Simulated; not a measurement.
# By hand: formation energy of InP (NiAs type, P6₃/mmc) from the elements

This concerns the formation energy of InP (NiAs type, P6₃/mmc) from the elements. Reaction: P (black phosphorus) + In (I4/mmm) → InP (NiAs type). Negative: the products are lower in energy. The value is per atom of the solid.

InP (NiAs type, P6₃/mmc), 4 atoms in the cell; this is a structure built by hand that this text hasn't matched to a measured one. Conventional cell: a = b = 3.828 Å, c = 6.546 Å, α = β = 90.00°, γ = 120.00°.

Setting: static, neutral cells (PAW) whose structures rest at the PBE+D3(BJ) level. The program runs with its default PAW set. Other levels take these structures. The lattices are those relaxed with PBE+D3(BJ), so at other levels the solids can be strained, which adds to the spread. The runs are scalar-relativistic, without spin-orbit coupling.

Total energies of the cells in eV, at zero smearing width. They compare only within one column; the weights balance every element.

| cell | atoms | weight | PBE+D3(BJ) | PBEsol |
|---|---|---|---|---|
| InP (NiAs type) | 4 | +2 | -12708.31063 | -12530.76098 |
| P (black phosphorus) | 4 | −1 | -3024.16021 | -2960.14376 |
| In (I4/mmm) | 1 | −4 | -5598.17602 | -5525.40622 |

PBE+D3(BJ): 2 × (-12708.31063) − (-3024.16021) − 4 × (-5598.17602) = 0.243 eV; dividing by 8 atoms gives 0.03 eV/atom.

PBEsol: 2 × (-12530.76098) − (-2960.14376) − 4 × (-5525.40622) = 0.247 eV; dividing by 8 atoms gives 0.03 eV/atom.

What follows from the PBE+D3(BJ) value: A formula unit of InP has 2 atoms, so it forms with 0.0304 × 2 = 0.061 eV, or 5.9 kJ/mol at 96.485 kJ/mol per eV.
